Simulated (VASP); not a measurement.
Pd: energy against volume

Pd (fcc, Fm-3m, 14.510 Å³/atom and stress up to 0.10 GPa in the relaxed cell, cube axes along x, y and z) under an equal strain ε along all three axes. PBEsol in VASP (plane waves, PAW), 480 eV, 20×20×20 Γ-centred mesh, Methfessel-Paxton smearing 0.10 eV.

Here V stands for volume and E for E less E0.

```
volume (Å³/atom)  E less E0 (meV/atom)  pressure (GPa)
----------------  --------------------  --------------
13.243                               ?               ?
13.656                           37.18           14.80
13.867                           20.53           10.65
14.079                            9.00            6.83
14.293                            2.26            3.32
14.510                            0.00            0.10
14.728                            1.93           -2.85
14.949                            7.79           -5.56
15.173                           17.31           -8.03
15.398                           30.25          -10.28
```

The 9 complete rows are fitted with the third-order Birch-Murnaghan form, a cubic in V^(-2/3), E against V. With u = V^(-2/3) - 0.168, the rows have u = 0.007032, 0.005252, 0.003508, 0.001792, 0.000095, -0.001568, -0.003212, -0.004838, -0.006431. Least squares gives E = 0.008 - 70.68·u + 740188·u² + 3104762·u³. Residuals (row less fit): -0.012, 0.026, -0.003, -0.016, -0.008, 0.003, 0.021, -0.013, 0.001; standard error 0.019 (degrees of freedom: 5). Its minimum lies at u = 0.000048, so V0 = (0.168048)^(-3/2) = 14.52. There d²E/du² = 1481000 and d³E/du³ = 1.863e7, so B0 = (4/9) × 14.52^(-7/3) × 1481000 × 0.160218 = 205 GPa (the last factor turns the table's units into GPa).

Q: Predict the withheld E at V = 13.243 from the fit, and compare with the calculation.

A: u = 0.010652, so E = 0.008 - 70.68 × 0.010652 + 740188 × 0.010652² + 3104762 × 0.010652³ = 86.993 meV/atom. The calculation gives 87.17 meV/atom, 0.177 meV/atom above the prediction (0.2 % of the range of E in the table). The row lies outside the fitted rows, so this is an extrapolation. From the scatter of the fitted rows alone, a prediction at this place has a standard error of 0.092 meV/atom, so the miss is 1.9 times that.

In a metal these values are sensitive to mesh and smearing; energies are taken to zero smearing, stresses follow the free energy. The runs aren't spin-polarised. Other structures, which can take over under pressure, weren't tried. The same form fitted to the pressure column gives B0' = 5.5. Rows are the converged runs of the series near zero and its far end; series whose fitted rows scatter by over a few per cent of the range, as at a crossing or softening among them, aren't shown in this form.
